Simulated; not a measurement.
## NbP, response to strain

Take NbP (space group I4_1md, No. 109; relaxed with 0.1 eV smearing) as the base.

```xyz
4
Lattice="-1.6735 1.6735 5.7148 1.6735 -1.6735 5.7148 1.6735 1.6735 -5.7148" Properties=species:S:1:pos:R:3 pbc="T T T"
Nb     0.0000     0.0000    11.4216
Nb     0.0000     1.6735     2.8494
P      0.0000     0.0000     4.7628
P      1.6735     0.0000     1.9054
```

Cartesian axes are those of the cell as printed.

Strains are applied to the cell and any free atomic positions relax; under biaxial strain the out-of-plane vector relaxes too.

The values are results of PBE (plane waves to 420 eV, PAW, scalar-relativistic without spin-orbit coupling), earlier PAW set, not measurements.

Notes on the quantities. pressure: mean of the normal stresses, compression positive; energy relative to the base: free energy F.

| change | pressure | energy relative to the base | shortest interatomic distance |
|---|---|---|---|
| base | 0.0 GPa | 0 meV/atom | 254.2 pm |
| biaxial strain −4.04 %, plane normal [001], relaxed out of plane | 10.2 GPa | +61 meV/atom | 249.6 pm |
| biaxial strain +3.28 %, plane normal [001], relaxed out of plane | -7.4 GPa | +38 meV/atom | 255.9 pm |
| uniaxial strain ε_zz = +5.52 % | ___ | ___ | ___ |

**Question.** Fill in the withheld entries from the trend.

**Answer.** 
- uniaxial strain ε_zz = +5.52 %, pressure: -8.1 GPa
- uniaxial strain ε_zz = +5.52 %, energy relative to the base: +37 meV/atom
- uniaxial strain ε_zz = +5.52 %, shortest interatomic distance: 257.8 pm

Whether these cells are dynamically stable was not tested. All final runs are without spin polarisation.

The program is a first-principles code.
